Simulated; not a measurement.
Input:

```
CELL_PARAMETERS angstrom
      0.00000     2.12328     2.12328
      2.12328     0.00000     2.12328
      2.12328     2.12328     0.00000
ATOMIC_POSITIONS crystal
  Ti 0.00000 0.00000 0.00000
  N  0.50000 0.50000 0.50000
```

Calculation: PBE, DFPT electron-phonon coupling, linearised Boltzmann equation (plane waves, PAW, scalar-relativistic). Condition of this run: functional PBE, cell relaxed with it. Cell: relaxed with this functional, without spin-orbit coupling.

Problem. What phonon-limited resistivity does this give at 300 K?

Solution. 16.5 μΩ·cm.

Problem. How long is the mean free path there?

Solution. 3.8 nm, weighted by the current that each state carries. Wires not much wider than this gain resistivity from their walls.

A metal at this level (no band gap). Only scattering by harmonic phonons is included (no impurities, grain boundaries, electron-electron scattering or thermal expansion). Spin-orbit coupling is left out. Halving the electron mesh (36x36x36) moves the resistivity by up to 1 % at 300 K, the mean free path by up to 3 %. Smearing 0.20 eV; phonons on a 6x6x6 q mesh, which this run doesn't test.
